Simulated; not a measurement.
Consider this model of molten Al₂₈O₄₂Cu. The frame is taken from the liquid, at a set temperature of 3000 K (mean kinetic temperature of the stretch 3004 K), run with the CHGNet potential and a short-range wall. O atoms were pushed apart under 1.9 Å during the dynamics, to hinder bonds among them. The volume is set by the preparation, not predicted. It is a model cell: composition and starting density were chosen by hand, and all elements were melted together. Levels lie close to the Fermi energy in this frame, and no moments were tried. The stretch lasted under a few ps.

```yaml
crystal:
  lattice:
    - [9.18798, 0.00000, 0.00000]
    - [0.00000, 9.18798, 0.00000]
    - [0.00000, 0.00000, 9.18798]
  atoms:
    - { symbol: Al, position: [0.83494, 0.13042, 0.17728] }
    - { symbol: Al, position: [0.33967, 0.50355, 0.26783] }
    - { symbol: Al, position: [0.07712, 0.62694, 0.94483] }
    - { symbol: Al, position: [0.54381, 0.95882, 0.32293] }
    - { symbol: Al, position: [0.23979, 0.80688, 0.17516] }
    - { symbol: Al, position: [0.92708, 0.13449, 0.88086] }
    - { symbol: Al, position: [0.85864, 0.27743, 0.49985] }
    - { symbol: Al, position: [0.15311, 0.11677, 0.65197] }
    - { symbol: Al, position: [0.81443, 0.89006, 0.18845] }
    - { symbol: Al, position: [0.33735, 0.14480, 0.96651] }
    - { symbol: Al, position: [0.47941, 0.56516, 0.58494] }
    - { symbol: Al, position: [0.96871, 0.86710, 0.64131] }
    - { symbol: Al, position: [0.65938, 0.31184, 0.01082] }
    - { symbol: Al, position: [0.10460, 0.95427, 0.33194] }
    - { symbol: Al, position: [0.82997, 0.57348, 0.10199] }
    - { symbol: Al, position: [0.42370, 0.73759, 0.82839] }
    - { symbol: Al, position: [0.15163, 0.94155, 0.92417] }
    - { symbol: Al, position: [0.65888, 0.39466, 0.27091] }
    - { symbol: Al, position: [0.73834, 0.81674, 0.89850] }
    - { symbol: Al, position: [0.69619, 0.95157, 0.59054] }
    - { symbol: Al, position: [0.35316, 0.50062, 0.00850] }
    - { symbol: Al, position: [0.56940, 0.22091, 0.49549] }
    - { symbol: Al, position: [0.78441, 0.60374, 0.50230] }
    - { symbol: Al, position: [0.28793, 0.76341, 0.46718] }
    - { symbol: Al, position: [0.66214, 0.46222, 0.77181] }
    - { symbol: Al, position: [0.08457, 0.31933, 0.15496] }
    - { symbol: Al, position: [0.08026, 0.38784, 0.68561] }
    - { symbol: Al, position: [0.25359, 0.25595, 0.38594] }
    - { symbol: O, position: [0.27025, 0.32471, 0.05572] }
    - { symbol: O, position: [0.74412, 0.22615, 0.87751] }
    - { symbol: O, position: [0.18497, 0.52499, 0.79750] }
    - { symbol: O, position: [0.54851, 0.84912, 0.92866] }
    - { symbol: O, position: [0.38674, 0.60451, 0.43338] }
    - { symbol: O, position: [0.51428, 0.03665, 0.48823] }
    - { symbol: O, position: [0.72796, 0.49975, 0.96549] }
    - { symbol: O, position: [0.16710, 0.44791, 0.32833] }
    - { symbol: O, position: [0.07670, 0.99991, 0.53559] }
    - { symbol: O, position: [0.43583, 0.29360, 0.33952] }
    - { symbol: O, position: [0.65141, 0.62448, 0.64750] }
    - { symbol: O, position: [0.89412, 0.00238, 0.01341] }
    - { symbol: O, position: [0.01057, 0.52821, 0.09004] }
    - { symbol: O, position: [0.99245, 0.24574, 0.01504] }
    - { symbol: O, position: [0.23793, 0.00333, 0.08075] }
    - { symbol: O, position: [0.68334, 0.39366, 0.46709] }
    - { symbol: O, position: [0.36761, 0.92188, 0.28343] }
    - { symbol: O, position: [0.91667, 0.67791, 0.84814] }
    - { symbol: O, position: [0.48045, 0.44065, 0.15127] }
    - { symbol: O, position: [0.23478, 0.77722, 0.90379] }
    - { symbol: O, position: [0.66150, 0.07614, 0.20690] }
    - { symbol: O, position: [0.14980, 0.74786, 0.33828] }
    - { symbol: O, position: [0.93198, 0.01379, 0.27239] }
    - { symbol: O, position: [0.27955, 0.63236, 0.12098] }
    - { symbol: O, position: [0.98382, 0.21939, 0.69578] }
    - { symbol: O, position: [0.69434, 0.86014, 0.42194] }
    - { symbol: O, position: [0.78305, 0.32080, 0.14123] }
    - { symbol: O, position: [0.31567, 0.70965, 0.66508] }
    - { symbol: O, position: [0.76366, 0.74763, 0.08229] }
    - { symbol: O, position: [0.47174, 0.56054, 0.86709] }
    - { symbol: O, position: [0.03974, 0.97543, 0.78208] }
    - { symbol: O, position: [0.50746, 0.23230, 0.94531] }
    - { symbol: O, position: [0.73296, 0.15921, 0.55947] }
    - { symbol: O, position: [0.29179, 0.06455, 0.80040] }
    - { symbol: O, position: [0.17192, 0.14305, 0.28592] }
    - { symbol: O, position: [0.76069, 0.56595, 0.29515] }
    - { symbol: O, position: [0.19482, 0.28279, 0.55688] }
    - { symbol: O, position: [0.91356, 0.44653, 0.59007] }
    - { symbol: O, position: [0.94317, 0.30133, 0.32861] }
    - { symbol: O, position: [0.79725, 0.92418, 0.74335] }
    - { symbol: O, position: [0.50971, 0.35443, 0.66716] }
    - { symbol: O, position: [0.91709, 0.72443, 0.54626] }
    - { symbol: Cu, position: [0.02621, 0.55194, 0.43994] }
```

Method: PBE, scalar-relativistic without spin-orbit coupling (plane waves to 420 eV, PAW). Sampling: the zone centre alone; Fermi-Dirac width 0.1 eV; no spin polarisation, though the count of electrons is odd. One k-point is coarse where levels lie close to the Fermi energy, as here: forces can move by some tenths of an eV/Å on a denser mesh.

What static pressure (without the ions' kinetic part) does the frame have on this sampling and cutoff?

9.11 GPa

List the forces that the calculation returns.


| atom | Fx | Fy | Fz |
|---|---|---|---|
| Al1 | 2.35 | 7.39 | -2.62 |
| Al2 | 0.71 | -0.69 | 1.58 |
| Al3 | 0.72 | -0.11 | -4.10 |
| Al4 | 1.93 | 0.62 | -0.28 |
| Al5 | 2.81 | 1.22 | -3.40 |
| Al6 | -2.94 | 1.77 | -2.29 |
| Al7 | 2.05 | 1.99 | -0.49 |
| Al8 | 1.10 | 0.35 | 3.42 |
| Al9 | -0.59 | -1.16 | 0.08 |
| Al10 | 1.94 | 2.72 | 1.23 |
| Al11 | -1.45 | -3.12 | 3.22 |
| Al12 | 0.52 | 0.44 | 2.98 |
| Al13 | -2.50 | 0.67 | -2.52 |
| Al14 | -0.99 | 5.01 | 1.55 |
| Al15 | -0.27 | -1.11 | 1.09 |
| Al16 | -1.59 | 1.86 | 1.28 |
| Al17 | 1.15 | 0.14 | -0.72 |
| Al18 | -1.13 | 2.30 | 1.18 |
| Al19 | 1.49 | -0.63 | 0.17 |
| Al20 | -2.49 | 3.42 | -2.25 |
| Al21 | 1.91 | -3.40 | -3.64 |
| Al22 | -3.18 | 3.31 | 2.02 |
| Al23 | -0.94 | -1.69 | -1.56 |
| Al24 | 1.50 | 0.02 | 2.91 |
| Al25 | -1.29 | -1.29 | 2.10 |
| Al26 | 0.56 | 1.46 | 1.81 |
| Al27 | 0.72 | 2.71 | 0.81 |
| Al28 | 1.99 | 3.71 | 0.89 |
| O29 | -2.15 | 0.03 | -0.18 |
| O30 | 3.30 | -1.12 | -3.38 |
| O31 | -2.57 | -2.60 | 1.17 |
| O32 | 0.29 | -0.57 | -2.13 |
| O33 | 0.73 | -0.31 | -3.42 |
| O34 | -0.95 | 0.58 | 2.84 |
| O35 | -2.26 | -1.27 | -3.21 |
| O36 | 1.87 | -1.99 | -1.35 |
| O37 | -0.19 | -3.84 | -4.32 |
| O38 | 1.11 | -0.84 | 3.00 |
| O39 | 0.19 | 0.06 | -0.23 |
| O40 | -2.40 | -2.74 | 1.82 |
| O41 | 0.92 | -0.50 | 0.83 |
| O42 | 1.10 | -0.98 | -0.21 |
| O43 | -0.15 | -0.57 | -1.45 |
| O44 | -0.67 | -0.74 | -1.74 |
| O45 | -1.35 | -3.69 | 0.98 |
| O46 | -0.33 | 2.16 | 0.57 |
| O47 | 3.18 | 2.36 | 0.19 |
| O48 | -0.81 | -1.20 | 1.52 |
| O49 | -1.58 | -3.19 | 0.86 |
| O50 | -1.66 | 2.35 | 0.37 |
| O51 | 1.12 | -3.88 | 2.78 |
| O52 | 0.87 | -0.83 | 1.00 |
| O53 | 0.73 | -0.46 | 1.64 |
| O54 | 0.21 | -1.30 | -1.92 |
| O55 | -1.83 | -0.42 | 3.16 |
| O56 | 2.65 | 1.34 | -3.21 |
| O57 | -0.17 | 1.92 | 0.78 |
| O58 | 0.20 | -0.43 | -0.37 |
| O59 | 0.20 | 0.81 | 0.99 |
| O60 | -2.76 | -1.07 | 0.93 |
| O61 | 1.22 | -4.10 | 0.82 |
| O62 | -1.86 | 0.57 | -0.72 |
| O63 | -2.16 | -3.15 | -1.60 |
| O64 | 0.36 | 0.94 | -0.30 |
| O65 | 0.63 | -0.23 | 2.70 |
| O66 | -0.49 | 0.91 | 0.69 |
| O67 | -0.47 | -1.75 | 0.60 |
| O68 | -1.36 | -0.64 | -1.25 |
| O69 | 0.80 | 2.32 | -1.27 |
| O70 | 0.95 | 0.01 | -1.55 |
| Cu71 | 1.46 | 0.15 | -0.89 |
(forces in eV/Å)
